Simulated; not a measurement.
Band offset of GaAs/GaAs0.75P0.25 (001) on GaP by the potential line-up, from a (001) superlattice of 6 double layers of GaAs and 6 of GaAs0.75P0.25 (both in the zinc blende type), in-plane lattice that of GaP; the cell holds Ga48As42P6 (the alloy is one fixed pattern in a 16-atom cell, repeated, and so ordered). Offsets are the edge of GaAs0.75P0.25 less that of GaAs.

Methods: PBE (plane waves to 420 eV, PAW); HSE06 (plane waves to 420 eV, PAW). Geometries and values that name no level are of the first. No spin–orbit coupling; PBE gaps are too small against experiment. Its k-point mesh 4×4×1, Fermi–Dirac width 0.01 eV. HSE06 ran on meshes of its own (5×5×4, 2×2×3); its edges and gaps are taken over the mesh and over extra points off it, mostly where PBE has its edges.

| quantity (eV) | GaAs | GaAs0.75P0.25 |
|---|---|---|
| valence edge over the bulk's mean potential (HSE06) | 1.722 | 2.031 |
| conduction edge over the same (HSE06) | 2.943 | 3.561 |

In the superlattice the mean electrostatic potential energy in GaAs0.75P0.25 lies -0.435 eV against that in GaAs (PBE).

Question: Work out the offsets and the type of alignment.

Answer: Valence: 2.031 − (1.722) + (-0.435) = -0.126 eV. Conduction: 3.561 − (2.943) + (-0.435) = +0.183 eV. The junction is type I (straddling).
